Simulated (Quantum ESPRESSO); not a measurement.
## Short convergence ladders for Hf2Si (Fmm2, 6 atoms in the cell)

```yaml
crystal:
  lattice:
    - [2.59057, 0.00000, 4.64594]
    - [2.59057, 4.64594, 0.00000]
    - [0.00000, 4.64594, 4.64594]
  atoms:
    - { symbol: Hf, position: [0.84351, 0.15649, 0.65649] }
    - { symbol: Hf, position: [0.15649, 0.84351, 0.34351] }
    - { symbol: Hf, position: [0.66187, 0.33813, 0.16187] }
    - { symbol: Hf, position: [0.34351, 0.65649, 0.84351] }
    - { symbol: Si, position: [0.75000, 0.75000, 0.25000] }
    - { symbol: Si, position: [0.25000, 0.25000, 0.75000] }
```

Base method: PBEsol, PseudoDojo standard norm-conserving (PBESOL) pseudopotentials (plane waves; Quantum ESPRESSO 7.5).

Base settings: ecutwfc = 60 Ry; occupations = smearing; smearing = gaussian; degauss = 0.0073499 Ry; potentials = {Hf: Hf.upf, Si: Si.upf}; K_POINTS = automatic 3 3 3 0 0 0; conv_thr = 1e-11 Ry; mixing_beta = 0.5.

The count of work is k-points × plane waves × bands × iterations; it is no time. Core times come from one kind of shared machine, to one figure, and scatter by a factor of two or so (54 Ry shows more than 60 Ry); runs under 30 s give none.

**The plane-wave cutoff**

The mesh stays at the base's, so the ladder's end is converged at best in this setting alone.

Only quantities that move along the ladder and can be compared are tabulated.

```csv
ecutwfc,free energy less the last step's (meV/atom),pressure (GPa),largest difference of a force vector from the last step's (eV/Å),count of work / last,core time / last (rough)
21 Ry,2506.64,-39.76,0.032,0.060,–
33 Ry,393.63,-16.97,0.006,0.12,–
54 Ry,1.49,-2.82,0.000,0.23,0.4
60 Ry,0.90,-2.73,0.000,0.29,0.2
72 Ry,0.62,-2.73,0.000,0.35,0.5
144 Ry,0.00,-2.73,0.000,1.0,1
```

Coarsest ecutwfc that holds the pressure within 0.2 GPa of the last step, with all finer ones: 54 Ry, at 0.23 of the last step's count of work and about 0.4 of the last step's time; the step before is off by 14 GPa.

Coarsest ecutwfc that holds the forces within 0.005 eV/Å of the last step, with all finer ones: 54 Ry, at 0.23 of the last step's count of work and about 0.4 of the last step's time; the step before is off by 0.006 eV/Å.

Coarsest ecutwfc that holds the free energy within 5 meV/atom of the last step, with all finer ones: 54 Ry, at 0.23 of the last step's count of work and about 0.4 of the last step's time; the step before is off by 390 meV/atom.

At the lowest cutoff the pressure lies 37.0 GPa under the last step's, the usual sign of Pulay stress in an incomplete plane-wave basis.

**The cutoff with a compressed second cell (same potential files)**

The second cell is the first with its lattice scaled by 0.98.

The mesh stays at the base's, so the ladder's end is converged at best in this setting alone.

Only quantities that move along the ladder and can be compared are tabulated.

```csv
ecutwfc,free energy less the last step's (meV/atom),energy of the compressed cell less the first (meV/atom),pressure (GPa),largest difference of a force vector from the last step's (eV/Å),count of work / last,core time / last (rough)
27 Ry,1106.41,5.71,-28.55,0.020,0.11,–
42 Ry,51.20,11.21,-6.03,0.002,0.21,0.2
90 Ry,0.24,11.48,-2.73,0.000,0.60,0.7
120 Ry,0.00,11.48,-2.73,0.000,1.0,1
```

Coarsest ecutwfc that holds the pressure within 0.1 GPa of the last step, with all finer ones: 90 Ry; the step before is off by 3.3 GPa.

Coarsest ecutwfc that holds the energy of the compressed cell less the first within 0.2 meV/atom of the last step, with all finer ones: 90 Ry; the step before is off by 0.26 meV/atom.

Coarsest ecutwfc that holds the forces within 0.01 eV/Å of the last step, with all finer ones: 42 Ry, at 0.21 of the last step's count of work and about 0.2 of the last step's time; the step before is off by 0.020 eV/Å.

The energy difference between the two cells stays within 1 meV/atom of the last step's from 42 Ry on, the total only from 90 Ry on: much of the error is common to both cells and cancels.

At the lowest cutoff the pressure lies 25.8 GPa under the last step's, the usual sign of Pulay stress in an incomplete plane-wave basis.

On the base run: the starting cell comes from a database of computed structures (which also holds hypothetical and non-ambient phases and stackings), without a prior relaxation at this level. Its lattice was rescaled by up to half a per cent. One atom was moved a little off its site on purpose, which lowers the symmetry to Fmm2. Without a gap this mesh is coarse (it stands for a supercell whose shortest vector is 16 Å).
